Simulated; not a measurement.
PbF2: strain along the normal

PbF2 (fluorite, Fm-3m, 17.103 Å³/atom at rest) under an equal strain ε in the (111) plane with the normal axis free, as in a coherent film. PBEsol in a plane-wave DFT program (PAW, default set), 420 eV, 10×10×10 Γ-centred mesh, Fermi-Dirac smearing 0.05 eV; ions are relaxed within the symmetry of each cell.

Here s stands for strain and y for normal strain.

| strain (%) | normal strain (%) |
|---|---|
| -1.25 | 1.47 |
| -0.83 | 0.96 |
| -0.42 | 0.48 |
| 0.00 | 0.00 |
| 0.42 | -0.49 |
| 0.83 | -0.95 |
| 1.25 | -1.42 |
| 2.50 | ? |

Q: Fit y against s with a straight line, and predict the withheld value at s = 2.50.

A: Means: s 0, y 0.007. About the means, the sum of products is -5.6052 and the sum of squares of s is 4.8556; the slope is their ratio. Least squares gives y = 0.007 - 1.1544·s. Residuals (row less fit): 0.020, -0.005, -0.012, -0.007, -0.012, 0.001, 0.016; standard error 0.014 (degrees of freedom: 5). The slope, -1.15 ± 0.01, is the elastic response of the normal axis. At the withheld row, y = 0.007 - 1.1544 × 2.50 = -2.879%. The calculation gives -2.81%, 0.069% above the prediction (1.6 % of the range of y in the table). The row lies outside the fitted rows, so this is an extrapolation. From the scatter of the fitted rows alone, a prediction at this place has a standard error of 0.022%, so the miss is 3.1 times that.

One order more, fitted to all 13 runs of the series, follows each within 0.01, so the miss is the next term of a smooth law. PbF2 is here the β form. Rows are the converged runs of the series near zero and its far end; series whose fitted rows scatter by over a few per cent of the range, as at a crossing or softening among them, aren't shown in this form. Most that stay on the fit to the last digits aren't either.
